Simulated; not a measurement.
# Convergence series on Cs₂AgSbCl₆ (Fm-3m, 10 atoms in the cell)

```yaml
crystal:
  lattice:
    - [0.00000, 5.24506, 5.24506]
    - [5.24506, 0.00000, 5.24506]
    - [5.24506, 5.24506, 0.00000]
  atoms:
    - { symbol: Cs, position: [0.25000, 0.25000, 0.25000] }
    - { symbol: Cs, position: [0.75000, 0.75000, 0.75000] }
    - { symbol: Ag, position: [0.50000, 0.50000, 0.50000] }
    - { symbol: Sb, position: [0.00000, 0.00000, 0.00000] }
    - { symbol: Cl, position: [0.74910, 0.25090, 0.25090] }
    - { symbol: Cl, position: [0.25090, 0.74910, 0.74910] }
    - { symbol: Cl, position: [0.25090, 0.74910, 0.25090] }
    - { symbol: Cl, position: [0.74910, 0.25090, 0.74910] }
    - { symbol: Cl, position: [0.25090, 0.25090, 0.74910] }
    - { symbol: Cl, position: [0.74910, 0.74910, 0.25090] }
```

Level of theory: PBEsol, default PAW files made with PBE (plane waves).

The starting cell was generated: these elements placed on a structure prototype, without a prior relaxation; it need not be a known phase or ordering of this composition. Spin-orbit coupling is off. The program's pressure includes its estimate of the finite-basis (Pulay) stress.

Held fixed: kpoints.mp_grid.grid = 4 4 4; hamiltonian.xc = pbesol; hamiltonian.pseudopotentials = {kind: paw} (the program's default PAW files); scf.occupations.method = methfessel_paxton; scf.occupations.width = 0.05 eV.

ΔF is the free energy per atom less that of the last row (840 eV).

The first pressure column holds the program's estimate of the finite-basis (Pulay) stress, which hides part of the cutoff error; the other is without it.

The series runs over basis.ecutwfc = 170 eV; 210 eV; 250 eV; 295 eV; 335 eV; 380 eV; 420 eV; 485 eV; 545 eV; 630 eV; 735 eV; 840 eV.

From which setting on does the pressure stay within 1 GPa of the last one?

From basis.ecutwfc = 210 eV on; the one before it is off by 2.3 GPa. The value it settles on is 0.7 GPa at this level of theory and with the other settings as held.

```csv
basis.ecutwfc,ΔF (meV/atom),pressure (GPa),largest force (eV/Å),gap on the mesh (eV),pressure at a fixed set of plane waves (GPa),plane waves,iterations
170 eV,7184.6,-1.55,0.367,1.611,-172.12,1459,9
210 eV,1551.2,0.92,0.210,1.287,-47.21,1989,8
250 eV,289.2,0.98,0.067,1.130,-10.77,2637,8
295 eV,35.6,0.77,0.048,1.084,-1.18,3287,8
335 eV,4.4,0.73,0.048,1.071,0.45,4015,7
380 eV,0.84,0.73,0.048,1.068,0.71,4909,7
420 eV,0.54,0.73,0.049,1.068,0.72,5673,7
485 eV,0.20,0.73,0.049,1.069,0.73,6879,7
545 eV,0.10,0.73,0.049,1.069,0.73,8363,7
630 eV,0.04,0.73,0.049,1.069,0.73,10417,7
735 eV,0.01,0.73,0.049,1.069,0.73,13107,7
840 eV,0.00,0.73,0.049,1.069,0.73,16049,7
```

The gap is read on the k-point mesh of the run and can differ from the gap over the whole zone at this level.

Keys are those of the program.
